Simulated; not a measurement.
Bond-angle distributions (per cent of the angles at each element, bins of 10°) of a relaxed model of amorphous silicon (Si₁₀₀) at 2.28 g/cm³. The numbers are results of PBE, scalar-relativistic without spin-orbit coupling (plane waves to 420 eV, PAW), not measurements.

It comes from a melt-quench run on a machine-learned potential (CHGNet), relaxed afterwards by DFT. The hot cell started wider than the set density and was brought back towards it in steps. It is the lowest in DFT energy of 4 quenches. It is a model cell: composition and starting density were chosen by hand, and all elements were melted together. No dispersion term was used. A short ab initio anneal came between quench and relaxation. Its density started from a set value of 2.23 and ended at 2.28 g/cm³. The quench (nominally 44 K/ps over its main leg) was far faster than any real one, so the model tends to hold more defects than a real film. A cell of this size samples the disorder only roughly. Volume and shape were free in the relaxation.

Bonds are counted up to Si-Si 2.70 Å.

```tsv
angle (°)	at Si
50-60	0
60-70	0
70-80	3
80-90	7
90-100	20
100-110	26
110-120	22
120-130	13
130-140	5
140-150	2
150-160	0
160-170	0
170-180	0
```

They go with these counts of neighbours within the cut-offs, cation contacts included: Si mean 4.0, most often 4.
